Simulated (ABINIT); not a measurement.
# ABINIT run on CaMg2Bi2 (P-3m1, 5 atoms in the cell): self-consistent single point

Computed with PBEsol, PAW (JTH v2.0 PBE PAW, files made for PBE) (plane waves; ABINIT 10.0.3).

Input as run:

```
# Ca(MgBi)2, JTH v2.0 PBE PAW
pp_dirpath "./"
pseudos "Ca.GGA_PBE-JTH.xml, Mg.GGA_PBE-JTH.xml, Bi.GGA_PBE-JTH.xml"
acell 4.7563789746 4.7563789746 7.7208810000 Angstrom
rprim
         1.0000000000   -0.0000000513    0.0000000000
        -0.4999999556    0.8660254294    0.0000000000
         0.0000000000    0.0000000000    1.0000000000
natom 5
ntypat 3
znucl 20 12 83
typat 1 2 2 3 3
xcart
         0.0000000000    0.0000000000    0.0000000000
         4.4941269366    2.5946850891    5.4325711166
         0.0000002663    5.1893706395    9.1577794142
         0.0000002663    5.1893706395    3.5282385654
         4.4941269366    2.5946850891   11.0621119655
ecut 20 Ha
pawecutdg 40 Ha
ixc -116133
occopt 7
tsmear 0.05 eV
nband 39
kptopt 1
ngkpt 6 6 3
nshiftk 1
shiftk 0 0 0
nstep 80
tolvrs 1.0e-10
prtwf 0
prtden 0
enunit 1
```

Output (repeated stretches shortened):

```
 Symmetries : space group P-3 m 1 (#164); Bravais hP (primitive hexag.)

 -outvars: echo values of preprocessed input variables --------
            acell      8.9882536462E+00  8.9882536462E+00  1.4590350595E+01 Bohr
             ecut      2.00000000E+01 Hartree
           enunit           1
              ixc     -116133
         kptrlatt        6    0    0      0    6    0      0    0    3
          kptrlen      4.37710518E+01
            natom           5
            nband          39
            ngfft          40      40      60
          ngfftdg          54      54      90
             nkpt          17
            nstep          80
             nsym          12
           ntypat           3
           occopt           7
        pawecutdg      4.00000000E+01 Hartree
            rprim      1.0000000000E+00 -5.1300000000E-08  0.0000000000E+00
                      -4.9999995560E-01  8.6602542940E-01  0.0000000000E+00
                       0.0000000000E+00  0.0000000000E+00  1.0000000000E+00
          spgroup         164
           tolvrs      1.00000000E-10
           tsmear      1.83746627E-03 Hartree
            typat      1  2  2  3  3
           useylm           1
             xred      0.0000000000E+00  0.0000000000E+00  0.0000000000E+00
                       6.6666666667E-01  3.3333333333E-01  3.7234000056E-01
                       3.3333333333E-01  6.6666666667E-01  6.2765999944E-01
                       3.3333333333E-01  6.6666666667E-01  2.4182000113E-01
                       6.6666666667E-01  3.3333333333E-01  7.5817999887E-01
            znucl       20.00000   12.00000   83.00000

== DATASET  1 ==================================================================

 Real(R)+Recip(G) space primitive vectors, cartesian coordinates (Bohr,Bohr^-1):
 R(1)=  8.9882536 -0.0000005  0.0000000  G(1)=  0.1112563  0.0642339  0.0000000
 R(2)= -4.4941264  7.7840562  0.0000000  G(2)=  0.0000000  0.1284677  0.0000000
 R(3)=  0.0000000  0.0000000 14.5903506  G(3)=  0.0000000  0.0000000  0.0685384
 Unit cell volume ucvol=  1.0208149E+03 bohr^3
 Angles (23,13,12)=  9.00000000E+01  9.00000000E+01  1.20000000E+02 degrees

 Coarse grid specifications (used for wave-functions):

 getcut: wavevector=  0.0000  0.0000  0.0000  ngfft=  40  40  60
         ecut(hartree)=     20.000   => boxcut(ratio)=   2.04270

 Fine grid specifications (used for densities):

 getcut: wavevector=  0.0000  0.0000  0.0000  ngfft=  54  54  90
         ecut(hartree)=     40.000   => boxcut(ratio)=   2.11068

   5.72119181E+03                                ecore*ucvol(ha*bohr**3)

_setup2: Arith. and geom. avg. npw (full set) are    4360.824    4360.807

--- !BeginCycle
solver: {iscf: 17, nstep: 80, nline: 4, wfoptalg: 10, }
tolerances: {tolvrs: 1.00E-10, }
...

     iter   Etot(hartree)      deltaE(h)  residm     nres2
 ETOT  1  -304.26560079396    -3.043E+02 3.869E+00 8.992E+00
 ETOT  2  -308.38335227436    -4.118E+00 1.210E-01 7.888E+00
 ETOT  3  -308.36817140080     1.518E-02 2.673E-02 2.579E+00
 ETOT  4  -308.35780746973     1.036E-02 2.642E-02 6.546E-02
 ETOT  5  -308.35778160800     2.586E-05 4.843E-03 1.769E-02
 ETOT  6  -308.35783071419    -4.911E-05 4.324E-03 4.703E-03
   [... 5 lines left out ...]
 ETOT 12  -308.35784537206    -1.175E-09 5.159E-04 5.875E-08
 ETOT 13  -308.35784537252    -4.683E-10 4.874E-04 5.948E-09
 ETOT 14  -308.35784537256    -3.075E-11 3.146E-04 5.403E-10
 ETOT 15  -308.35784537257    -1.853E-11 4.297E-04 1.404E-10
 ETOT 16  -308.35784537258    -2.501E-12 2.623E-04 3.405E-11

 At SCF step   16       nres2   =  3.40E-11 < tolvrs=  1.00E-10 =>converged.

 Cartesian components of stress tensor (hartree/bohr^3)
  sigma(1 1)=  3.34305575E-05  sigma(3 2)=  0.00000000E+00
  sigma(2 2)=  3.34305580E-05  sigma(3 1)=  0.00000000E+00
  sigma(3 3)=  3.92866957E-05  sigma(2 1)=  1.72869246E-13

 ----iterations are completed or convergence reached----

 reduced coordinates (array xred) for    5 atoms
       0.000000000000      0.000000000000      0.000000000000
       0.666666666667      0.333333333333      0.372340000556
       0.333333333333      0.666666666667      0.627659999444
       0.333333333333      0.666666666667      0.241820001128
       0.666666666667      0.333333333333      0.758179998872
 cartesian forces (eV/Angstrom) at end:
    1      0.00000000000000    -0.00000000000000     0.00000000000000
    2     -0.00000000000000     0.00000000000000    -0.02416842492299
    3     -0.00000000000000    -0.00000000000000     0.02416842492299
    4      0.00000000000000     0.00000000000000    -0.11473339682169
    5      0.00000000000000    -0.00000000000000     0.11473339682169
 frms,max,avg= 4.2814118E-02 1.1473340E-01   0.000E+00  0.000E+00  0.000E+00 e/A
 length scales=  8.988253646209  8.988253646209 14.590350594600 bohr
              =  4.756378974600  4.756378974600  7.720881000000 angstroms
 Fermi (or HOMO) energy (eV) =   5.20267   Average Vxc (eV)=  -8.51505
 Eigenvalues (   eV  ) for nkpt=  17  k points:
 kpt#   1, nband= 39, wtk=  0.00926, kpt=  0.0000  0.0000  0.0000 (reduced coord)
 -70.93862  -70.93801  -37.88246  -37.88246  -37.87973  -37.87877  -37.87877  -37.87603
 -36.47179  -17.56740  -17.56740  -17.56398  -16.93412  -16.93412  -16.91954  -16.91523
 -16.90674  -16.90674  -16.90072  -16.90072  -16.89597  -16.89597   -6.08808   -5.41824
   0.71308    3.82849    3.82849    4.90994    4.90994    4.98212    5.42345    5.88447
   7.11834    7.34293    7.34293    7.86955    7.86955    8.64547    8.64547
 prteigrs : prtvol=0 or 1, do not print more k-points.

--- !EnergyTerms
comment             : Components of total free energy in Hartree
kinetic             :  2.67956039894191E+01
hartree             :  8.49375957394942E+01
xc                  : -1.20337280019216E+01
Ewald energy        : -1.74295794061101E+02
psp_core            :  5.60453401404341E+00
local_psp           : -2.63650399683747E+02
spherical_terms     :  2.42843373559155E+01
internal            : -3.08357850647897E+02
'-kT*entropy'       : -6.67453873812059E-14
total_energy        : -3.08357850647897E+02
total_energy_eV     : -8.39084384022448E+03
...

-Cartesian components of stress tensor (GPa)         [Pressure= -1.0410E+00 GPa]
- sigma(1 1)=  9.83560794E-01  sigma(3 2)=  0.00000000E+00
- sigma(2 2)=  9.83560807E-01  sigma(3 1)=  0.00000000E+00
- sigma(3 3)=  1.15585430E+00  sigma(2 1)=  5.08598795E-09

 Calculation completed.
```

The run converged in 16 iterations.

The starting cell comes from a database of computed structures (which also holds hypothetical and non-ambient phases and stackings), without a prior relaxation at this level. Its lattice was rescaled by a random factor within 2.5 % of one. The potentials were made for another functional than the one used.

These are the values that this program gave, and no reference: the one-centre exchange-correlation terms come from a truncated expansion.

Cost on one core of a shared machine: roughly 2 min.
